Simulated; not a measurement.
For SnSe (Cmcm, No. 63, 4 atoms in the cell; start mp-2168; a measured phase of this formula has another space group), PBEsol (PAW) gives:

| Item | Result |
|---|---|
| cohesive energy | 3.72 eV/atom |
| band gap | 0.18 eV |

Q: What does PBE0 (plane waves, PAW) give for the same quantities?

A: 
- cohesive energy: 3.18 eV/atom (decreases by 0.54 eV/atom)
- band gap: 1.18 eV (grows by 1.00 eV)

Changes are worked out from the printed values.

Unless a cell is named, each level is at its own relaxed cell (PBEsol 25.51, PBE0 27.13 Å³/atom).

Levels without +SOC leave out spin–orbit coupling, which shifts energies and cells of such heavy elements.

Spin–orbit coupling is included only where a level's name says +SOC; with heavier elements it mostly lowers gaps and can invert bands. Density-functional gaps are differences of (generalised) Kohn–Sham levels.

Caveats: the relaxation could not lower the start's symmetry, so the cell can be a saddle point above a distorted one (PBEsol, PBE0). The program's density-functional and Hartree–Fock values are scalar-relativistic unless marked +SOC, with PAW data made under PBE.

A start named mp-… is a Materials Project structure, which need not be a measured phase.
